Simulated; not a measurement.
# Energy change on adding Co to slab B from Co (hcp): levels of theory

This concerns the energy change on adding Co to slab B from Co (hcp). Reaction: cell B + Co (hcp) → cell A. Negative: the products are lower in energy.

A: a slab of WC (P-6m2) cut along (0001), 37 atoms, hexagonal cell of 8.77 Å (66.5 Å²), symmetry P3m1 within 0.02 Å, 4.9 Å thick under 17 Å of vacuum, in-plane vectors held at the crystal's; planes from bottom to top: W9 | C9 | W9 | C9 | Co, its two faces unlike (dipole correction applied); added, foreign or displaced atoms, above the top plane: Co bound to 3 C at 1.84 Å; against B it holds Co more, on a cell with nine atoms a plane. Spin state of A with PBE: no moments.

B: a slab of WC (P-6m2) cut along (0001), 36 atoms, hexagonal cell of 8.77 Å (66.5 Å²), symmetry P3m1 within 0.02 Å, 4.0 Å thick under 16 Å of vacuum, in-plane vectors held at the crystal's; planes from bottom to top: (W9 | C9) × 2, its two faces unlike (dipole correction applied); all atoms within 0.5 Å of the crystal's sites, so no reconstruction; spin state with PBE: run without spin.

Co (hcp, P6₃/mmc), 2 atoms in the cell; spin state with PBE: parallel moments, net moment 3.2 μB a cell.

Method: PAW, neutral cells at 0 K with nuclei at rest, on structures from PBE. The program runs with its PAW set soft_1. Other levels take these structures. The lattices are those relaxed with PBE, so at other levels the solids can be strained, which adds to the spread. Larger cells are relaxed from a start prepared with the learned potential CHGNet, on a coarser mesh till forces fall under 0.03 eV/Å, which some starts already meet. A dispersion term (D3(BJ), or D4 for r2SCAN) was computed beside these levels and is taken off wherever the name lacks it. Space groups of crystals are read within 0.01 Å. The runs are scalar-relativistic, without spin-orbit coupling. No search over spin orders was made beyond those shown. Cell A has symmetry P3m1 within 0.02 Å and got no random move, so less symmetric positions, which may lie lower, weren't tried.

| Method | value (eV) |
|---|---|
| PBE | -1.73 |
| PBE+D3(BJ) | … |
| LDA | -1.87 |
| PBEsol | -1.79 |
| RPBE | -1.71 |

Task: What belongs in the gaps?

Result: 
- PBE+D3(BJ), value (eV): -1.54

The levels shown span 0.33 eV, from LDA (-1.87) to PBE+D3(BJ) (-1.54).
